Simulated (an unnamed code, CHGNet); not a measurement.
Fluorite SrF2: lattice constant a by level of theory

No measured value is used here.

```csv
level (code),value (Å)
CHGNet-r²SCAN,5.794
LDA (unnamed code),5.663
PBE (unnamed code),5.857
rVV10 (unnamed code),5.820
HSE06 (unnamed code),___
```

Problem. Fill in the missing entries.

Solution. 
- HSE06 (unnamed code), value (Å): 5.811

Cutoffs and k meshes differ between the levels. The unnamed code's density-functional and Hartree–Fock values are scalar-relativistic unless marked +SOC, with PAW data made under PBE.

Machine-learned potentials (CHGNet-r²SCAN) are trained on DFT data: a solid inside that data is no test of them.
